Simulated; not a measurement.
(SrSe)7/(BaS)7 rock salt (110) superlattice on BaS

A (110) superlattice of 7 layers of SrSe and 7 of BaS (both in the rock salt type), in-plane lattice that of BaS; the cell holds Sr7Se7Ba7S7. Offsets are the edge of BaS less that of SrSe.

Computed with PBE (plane waves to 420 eV, PAW). Spin–orbit coupling is left out; PBE gaps are too small against experiment. Its k-point mesh 5×4×1, Fermi–Dirac width 0.01 eV.

- period = 31.30 Å
- in-plane lattice vector = 4.546 Å
- PBE gap of the superlattice over the mesh and listed points off it = 1.94 eV
- valence offset, BaS less SrSe (PBE) = -0.61 eV
- conduction offset, BaS less SrSe (PBE) = -0.60 eV
- alignment (PBE) = type II (staggered)

```
CELL_PARAMETERS angstrom
      4.54567     0.00000     0.00000
      0.00000     6.42861     0.00000
      0.00000     0.00000    31.29707
ATOMIC_POSITIONS crystal
  Sr 0.00000 0.00000 0.99794
  Se 0.00000 0.50000 0.00103
  Sr 0.50000 0.50000 0.07030
  Se 0.50000 0.00000 0.06877
  Sr 0.00000 0.00000 0.13944
  Se 0.00000 0.50000 0.14010
  Sr 0.50000 0.50000 0.20996
  Se 0.50000 0.00000 0.20996
  Sr 0.00000 0.00000 0.28049
  Se 0.00000 0.50000 0.27983
  Sr 0.50000 0.50000 0.34963
  Se 0.50000 0.00000 0.35116
  Sr 0.00000 0.00000 0.42199
  Se 0.00000 0.50000 0.41890
  Ba 0.50000 0.50000 0.49346
  S  0.50000 0.00000 0.49053
  Ba 0.00000 0.00000 0.56398
  S  0.00000 0.50000 0.56550
  Ba 0.50000 0.50000 0.63763
  S  0.50000 0.00000 0.63699
  Ba 0.00000 0.00000 0.70996
  S  0.00000 0.50000 0.70996
  Ba 0.50000 0.50000 0.78230
  S  0.50000 0.00000 0.78294
  Ba 0.00000 0.00000 0.85595
  S  0.00000 0.50000 0.85443
  Ba 0.50000 0.50000 0.92647
  S  0.50000 0.00000 0.92940
```
